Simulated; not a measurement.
Start from PbTiO$_{3}$ in the cubic perovskite structure (space group Pm-3m, No. 221; a = 3.919 Å). Axes: x, y, z lie along the cube axes.

All numbers come from PBEsol (PAW; 420 eV plane waves; scalar-relativistic without spin-orbit coupling).

A first run, uniaxial strain ε_zz = −0.68 %, gives secant values C11 ≈ 330 GPa and C12 ≈ 130 GPa from its stress. A second run applies uniaxial stress, 5 GPa tension along x.

Q: What does linear elasticity predict for Young's modulus in the second run, and what does the run give?

A: Linear elasticity: (C11 − C12)(C11 + 2 C12)/(C11 + C12) = 260 GPa. The run gives 220 GPa; any difference comes from nonlinear terms at these strains and numerical noise.

Beyond what the load breaks, stability against distortions was not tested. All final runs are without spin polarisation. Many cubic perovskites are stable only at high temperature; tilts and polar distortions were not tested. This is not the structure that PbTiO3 has at room temperature and ambient pressure.
